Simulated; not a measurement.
The reference is Lu in the hcp (Mg type) structure (space group P6_3/mmc, No. 194; a = 3.445 Å, c = 5.349 Å).

Modification: a hydrostatic pressure of 10 GPa.

Levels (PAW): PBEsol (420 eV, no spin-orbit coupling); PBEsol+SOC (420 eV, noncollinear with spin-orbit coupling).

The geometry is relaxed with PBEsol.

```
Item                Value
---------------  --------
PBEsol pressure  10.0 GPa
```

**Question.** How does going to PBEsol+SOC change the pressure?

**Answer.** The pressure decreases by 0.6 GPa, from 10.0 GPa to 9.4 GPa.

Single points use the geometry relaxed with PBEsol. The spin-orbit shifts are approximate. Load acts through the strain it causes; cell and atoms are relaxed under it. Whether these cells are dynamically stable was not tested. Competing high-pressure phases were not computed.
